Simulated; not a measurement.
# Wurtzite BN (high-pressure phase): smallest direct gap on the k points sampled by level of theory

No measured value is used here.

| level (code) | value (eV) |
|---|---|
| LDA | 8.23 |
| BLYP | 8.52 |
| PBE | 8.36 |
| PBEsol | 8.26 |
| r²SCAN | ___ |
| B3LYP (VWN-RPA form) | ___ |
| HSE06 | 10.04 |
| PBE0 | 10.81 |
| r²SCAN0 | 11.24 |
| Hartree–Fock | ___ |
| G0W0@HSE06 | 11.15 |
| G0W0@PBE | ___ |

Problem. What belongs in the gaps?

Solution. 
- r²SCAN, value (eV): 9.06
- B3LYP (VWN-RPA form), value (eV): 10.49
- Hartree–Fock, value (eV): 18.69
- G0W0@PBE, value (eV): 10.58

At these levels the smallest gap is indirect and lower: LDA 4.99, BLYP 5.61, PBE 5.22, PBEsol 4.99, r²SCAN 5.77, B3LYP (VWN-RPA form) 7.28, HSE06 6.54, PBE0 7.31, r²SCAN0 7.65, Hartree–Fock 14.46, G0W0@HSE06 7.72, G0W0@PBE 7.22 eV. Computed values are for a static lattice.  G0W0@HSE06: GW on a hybrid start was not checked against another program. G0W0@HSE06, G0W0@PBE: the correction to the complete basis was taken at k points off the band edges. All values are at fixed published cells, and that of the GW rows is slightly larger than that of the other rows. Cutoffs and k meshes differ between the levels. The program's density-functional and Hartree–Fock values are scalar-relativistic unless marked +SOC, with PAW data made under PBE.
